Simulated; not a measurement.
Start of a relaxation of Pt-slab on CeO2(111)-slab (a run towards one local minimum of the spacing) (the planes next to the gap being O below and Pt above; layers strained to one cell):

```xyz
64
Lattice="7.4878 0.0000 0.0000 -3.7439 6.4846 0.0000 0.0000 0.0000 34.8730" Properties=species:S:1:pos:R:3 pbc="T T T"
O      0.0000     0.0000     9.0000
O     -1.8720     3.2423     9.0000
O      3.7439     0.0000     9.0000
O      1.8720     3.2423     9.0000
Ce     0.0000     2.1616     9.7866
Ce    -1.8720     5.4039     9.7866
Ce     3.7439     2.1616     9.7866
Ce     1.8720     5.4039     9.7866
O      1.8720     1.0808    10.5733
O      0.0000     4.3231    10.5733
O      5.6159     1.0808    10.5733
O      3.7439     4.3231    10.5733
O      0.0000     2.1616    12.1466
O     -1.8720     5.4039    12.1466
O      3.7439     2.1616    12.1466
O      1.8720     5.4039    12.1466
Ce     1.8720     1.0808    12.9332
Ce     0.0000     4.3231    12.9332
Ce     5.6159     1.0808    12.9332
Ce     3.7439     4.3231    12.9332
O      0.0000     0.0000    13.7198
O     -1.8720     3.2423    13.7198
O      3.7439     0.0000    13.7198
O      1.8720     3.2423    13.7198
O      1.8720     1.0808    15.2931
O      0.0000     4.3231    15.2931
O      5.6159     1.0808    15.2931
O      3.7439     4.3231    15.2931
Ce     0.0000     0.0000    16.0798
Ce    -1.8720     3.2423    16.0798
Ce     3.7439     0.0000    16.0798
Ce     1.8720     3.2423    16.0798
O      0.0000     2.1616    16.8664
O     -1.8720     5.4039    16.8664
O      3.7439     2.1616    16.8664
O      1.8720     5.4039    16.8664
Pt     1.6045     0.3088    19.0664
Pt     1.0697     3.0879    19.0664
Pt     0.5348     5.8671    19.0664
Pt     3.7439     2.1616    19.0664
Pt     3.2091     4.9407    19.0664
Pt     6.4181     1.2352    19.0664
Pt    -1.6045     4.0143    19.0664
Pt     2.1394     1.8528    21.3354
Pt     1.6045     4.6319    21.3354
Pt     4.8136     0.9264    21.3354
Pt     4.2788     3.7055    21.3354
Pt     0.0000     0.0000    21.3354
Pt    -0.5348     2.7791    21.3354
Pt    -1.0697     5.5583    21.3354
Pt     3.2091     0.6176    23.6044
Pt     2.6742     3.3967    23.6044
Pt     2.1394     6.1759    23.6044
Pt     5.3484     2.4703    23.6044
Pt    -2.6742     5.2495    23.6044
Pt     0.5348     1.5440    23.6044
Pt     0.0000     4.3231    23.6044
Pt     1.6045     0.3088    25.8734
Pt     1.0697     3.0879    25.8734
Pt     0.5348     5.8671    25.8734
Pt     3.7439     2.1616    25.8734
Pt     3.2091     4.9407    25.8734
Pt     6.4181     1.2352    25.8734
Pt    -1.6045     4.0143    25.8734
```

Computed with PBE+D3(BJ) (plane waves to 420 eV, PAW). Scalar-relativistic, without spin–orbit coupling; the runs are not spin-polarised; cerium has no Hubbard term. Its k-point mesh 5×5×1, Fermi–Dirac width 0.05 eV. A dipole correction is on.

Held fixed: the whole cell; x and y of atoms 51, 52, 53, 54, 55, 56, 57, 58, 59, 60, 61, 62, 63, 64 are held; free forces relaxed under 0.02 eV/Å.

Question: What does it relax into, and how much energy is released?

Answer: The energy falls by 0.492 eV, and the end has space group P3, which the start had and the run cannot lower; the largest move of an atom within the cell is 0.150 Å (O35).

```xyz
64
Lattice="7.4878 0.0000 0.0000 -3.7439 6.4846 0.0000 0.0000 0.0000 34.8730" Properties=species:S:1:pos:R:3 pbc="T T T"
O      0.0000     0.0000     8.8613
O     -1.8712     3.2428     8.8605
O      3.7439    -0.0009     8.8605
O      1.8712     3.2427     8.8605
Ce     0.0000     2.1609     9.6876
Ce    -1.8725     5.4042     9.6876
Ce     3.7439     2.1615     9.6871
Ce     1.8725     5.4042     9.6876
O      1.8740     1.0818    10.5131
O      0.0000     4.3231    10.5147
O      5.6140     1.0820    10.5131
O      3.7438     4.3208    10.5131
O      0.0003     2.1569    12.0838
O     -1.8761     5.4059    12.0838
O      3.7439     2.1615    12.0917
O      1.8758     5.4064    12.0838
Ce     1.8725     1.0815    12.9144
Ce     0.0000     4.3231    12.9038
Ce     5.6149     1.0809    12.9144
Ce     3.7443     4.3222    12.9144
O      0.0000     0.0000    13.7484
O     -1.8633     3.2456    13.7345
O      3.7424    -0.0091    13.7345
O      1.8648     3.2482    13.7345
O      1.8921     1.0968    15.3202
O      0.0000     4.3231    15.3294
O      5.5919     1.0902    15.3202
O      3.7477     4.2976    15.3202
Ce     0.0000     0.0000    16.1308
Ce    -1.8616     3.2497    16.1309
Ce     3.7451    -0.0127    16.1309
Ce     1.8604     3.2476    16.1309
O     -0.0173     2.1442    16.9545
O     -1.8783     5.4276    16.9545
O      3.7439     2.1615    17.0164
O      1.8957     5.3975    16.9545
Pt     1.6112     0.2766    19.1331
Pt     1.0607     3.0997    19.1956
Pt     0.5291     5.8534    19.1956
Pt     3.7439     2.1615    19.0656
Pt     3.1778     4.9510    19.1331
Pt     6.4427     1.2571    19.1331
Pt    -1.5898     4.0162    19.1956
Pt     2.1572     1.8322    21.3644
Pt     1.5994     4.6268    21.4259
Pt     4.8225     0.9521    21.3644
Pt     4.2520     3.7004    21.3644
Pt     0.0000     0.0000    21.3992
Pt    -0.5366     2.7861    21.4259
Pt    -1.0627     5.5563    21.4259
Pt     3.2091     0.6176    23.5847
Pt     2.6742     3.3967    23.5847
Pt     2.1394     6.1759    23.5908
Pt     5.3484     2.4703    23.5847
Pt    -2.6742     5.2495    23.5908
Pt     0.5348     1.5440    23.5908
Pt     0.0000     4.3231    23.6194
Pt     1.6045     0.3088    25.8446
Pt     1.0697     3.0879    25.8453
Pt     0.5348     5.8671    25.8453
Pt     3.7439     2.1615    25.8316
Pt     3.2091     4.9407    25.8446
Pt     6.4181     1.2352    25.8446
Pt    -1.6045     4.0143    25.8453
```
